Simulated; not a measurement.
A self-consistent single point of PbO2 (P4_2/mnm, 6 atoms in the cell) with the unnamed code.

Method of the run: LDA (PW92), PAW files made with PBE (plane waves; the unnamed code).

```
CELL_PARAMETERS angstrom
      4.94851     0.00000     0.00000
      0.00000     4.94851     0.00000
      0.00000     0.00000     3.37730
ATOMIC_POSITIONS crystal
  Pb 0.00000 0.00000 0.00000
  Pb 0.50000 0.50000 0.50000
  O  0.30743 0.30743 0.00000
  O  0.69257 0.69257 0.00000
  O  0.19257 0.80743 0.50000
  O  0.80743 0.19257 0.50000
```

Reference input (self-consistent single point, DFT, PBE, plane waves, PAW files): kpoints.mp_grid.grid = 6 6 9; hamiltonian.xc = pbe; hamiltonian.pseudopotentials = {kind: paw} (the program's default PAW files); scf.occupations.method = gaussian; scf.occupations.width = 0.1 eV. This run's input differs from it in these lines:

Unnamed-code input:
```diff
@@ -16,3 +16,3 @@
 hamiltonian:
-  xc: pbe
+  xc: lda
   pseudopotentials: { paw: { folder: ./paw }, kind: paw }
```

Log, with long lists cut:

```
SCF iter   1: F=—  HF=-25425.267100 eV  |F-HF|=—  |Δ(HF+E_count)|=         —  Δρ=7.37e-2  dr2=3.53e0  ethr=3.10e-3  ⟨swp⟩=6.2  Hψ=7034  notcnv=0
all-band conjugate gradients solve this SCF's bands
preconditioner: auto → Resta (q_TF=auto, 2.525 Å⁻¹)
SCF iter   2: F=—  HF=-25424.582450 eV  |F-HF|=—  |Δ(HF+E_count)|=   6.85e-1  Δρ=3.77e-2  dr2=8.88e-1  ethr=3.10e-3  ⟨swp⟩=2.9  Hψ=3177  notcnv=0  defer=85
   [... lines left out ...]
SCF iter   4: F=—  HF=-25424.315014 eV  |F-HF|=—  |Δ(HF+E_count)|=   1.12e-3  Δρ=9.78e-4  dr2=5.68e-4  ethr=2.91e-5  ⟨swp⟩=2.6  Hψ=3151  notcnv=0  defer=83
SCF iter   5: F=—  HF=-25424.315236 eV  |F-HF|=—  |Δ(HF+E_count)|=   2.22e-4  Δρ=1.19e-4  dr2=1.46e-5  ethr=1.09e-6  ⟨swp⟩=2.4  Hψ=2253  notcnv=0  defer=83
SCF iter   6: F=—  HF=-25424.315241 eV  |F-HF|=—  |Δ(HF+E_count)|=   4.27e-6  Δρ=4.14e-5  dr2=1.31e-6  ethr=2.81e-8  ⟨swp⟩=2.1  Hψ=2663  notcnv=0  defer=83
SCF iter   7: F=-25424.315241 eV  HF=-25424.315241 eV  |F-HF|=4.20e-8  |Δ(HF+E_count)|=   9.52e-8  Δρ=8.12e-6  dr2=9.53e-8  ethr=1.92e-10  ⟨swp⟩=12.0  Hψ=9853  notcnv=0
SCF 1 converged in 7 iterations: F = -25424.315241 eV  dr2 = 9.53e-8
Free energy (F): -25424.315241 eV
Internal energy: -25424.313779 eV  (E = F + TS)
E sigma→0 (E₀):  -25424.314510 eV
Entropy (-TS):   -0.001461 eV (-0.244 meV/atom)
Fermi energy:    8.101066 eV
--- Forces (eV/Å), atoms counted from 1 ---
  atom   1  Pb    -0.00000000     0.00000000     0.00000000
  atom   2  Pb     0.00000000     0.00000000     0.00000000
  atom   3  O     -0.00891494    -0.00891494     0.00000000
  atom   4  O      0.00891494     0.00891494     0.00000000
  atom   5  O      0.00891494    -0.00891494     0.00000000
  atom   6  O     -0.00891494     0.00891494     0.00000000
--- Stress (GPa, compression-positive) ---
       -0.091490       0.000000       0.000000
        0.000000      -0.091490       0.000000
        0.000000       0.000000       0.571103
  P = ⅓ Tr σ = 0.1294 GPa (1.294 kbar)
  The stress holds the Pulay correction. Without it, at fixed plane waves, as pw.x and ABINIT print it: P = -0.4106 GPa
```

The run converged in 7 iterations. Against the reference run the pressure goes from 10.19 to 0.13 GPa and the largest force goes from 0.106 to 0.013 eV/Å.

The starting cell comes from a database of computed structures (which also holds hypothetical and non-ambient phases and stackings), without a prior relaxation at this level. Its lattice was rescaled by a random factor within 2.5 % of one. The unnamed code's pressure includes its estimate of the finite-basis (Pulay) stress. Without the estimate this run gives -0.41 GPa. A gap is left out here, as mesh or smearing make it unsure.
